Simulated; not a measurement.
# Os vacancy + F interstitial (hcp Os host)

All values below come from PBE, PAW (plane waves to 420 eV). Set-up: 48-site cell; 4×4×4 shifted k-points; start: the Os site; off centre in the vacancy; energies good to tenths of an eV; the relaxation kept the symmetry of the starting site; relaxed from one start, so a lower configuration may exist; flagged in the runs: a host that isn't quite at rest in this cell.

Neighbours after relaxation, in Å: of the emptied site: F 0.74; of the F atom: Os 2.21, Os 2.21, Os 2.60, Os 2.60, Os 2.63, Os 2.64.

Formation energies E_f are those of the neutral cell. Chemical conditions: host crystal and elements as references (Δμ(Os) = 0.00 eV, Δμ(F) = 0.00 eV; F taken from its element, since no compound that bounds it was computed at this level; only phases computed here count, gases as isolated molecules at 0 K). Reference phases: F: F2 molecule in a box, Os: hcp Os.

The name describes the start; the neighbours show where the atoms ended.

```csv
charge,moment (μB),largest move off a lattice site (Å),"E_f, host crystal and elements as references (eV)"
0,not spin-polarised,0.09,3.11
```

Flagged in the runs: a host that isn't quite at rest in this cell.
